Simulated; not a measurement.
# YN under a change: x(Zr) = 0.25, 8 atoms, Pm-3m

Base system: YN in the rock salt structure (space group Fm-3m, No. 225; a = 4.896 Å).

The other end (x = 1) is ZrN in the rock salt structure (space group Fm-3m, No. 225): 12.06 Å³/atom, gap zero.

Now apply this change: a fraction x = 0.25 of the Y sites is given to Zr, ordered in a cell of 8 atoms (starting symmetry Pm-3m) and fully relaxed.

Computed with an electronic-structure code, r2SCAN, PAW, cutoff 500 eV, no spin-orbit coupling. k-mesh 10×10×10 (Γ-centred); smearing 0.05 eV (Fermi–Dirac), for the changed cell.

- Density: 6.20 g/cm³ (base 5.83 g/cm³)
- Band gap: zero (base 0.58 eV)
- Mixing energy: +0.02 eV/atom (to 0.01 eV only: unlike meshes or grids)
- Deviation of the volume from the linear (Vegard-type) interpolation: -1.1 %
- Mean first-shell distances: Y–N 2.402 Å (end compound 2.448 Å), Zr–N 2.402 Å (end compound 2.293 Å)

These are small ordered cells, not random alloys; other orderings at the same x differ. Stability against distortions was not tested. All final runs are without spin polarisation. An odd electron count without spin: Y3ZrN4 and ZrN.
